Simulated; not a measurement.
Structures of equal composition on the (000-1) surface of 4H silicon carbide (C plane on top): (√3x√3)R30° B adatom at H3; (√3x√3)R30° B adatom at T4. The slabs share one bottom face, and each structure is named by its start. These are constructed structures in small cells; real faces may alloy, dewet or reconstruct in larger ones, and not all known structures of the face are among them. Slabs of about 11 Å with all that they carry, Fermi-Dirac smearing of 0.025 eV. Bottom of the slabs: H caps. Relaxed from the named starts with such symmetry as they have, on meshes of like density; energies extrapolated to zero smearing; no spin-orbit coupling, no U. Spin-polarised runs, if any, are marked in brackets, and their order is one that fits the cell; the others ran without spin. Where a second, spin-polarised start was run, the lower counts.

Host crystal: 4H silicon carbide, with a band gap (PBE, scalar-relativistic without spin-orbit coupling).

Method: PBE (plane waves to 420 eV, PAW).

Q: Rank these by energy per 1x1 cell (lowest first), as PBE gives it.

A: (√3x√3)R30° B adatom at H3 (0.000 eV, gap 1.90 eV on the mesh), (√3x√3)R30° B adatom at T4 (0.259 eV, gap 2.00 eV on the mesh)
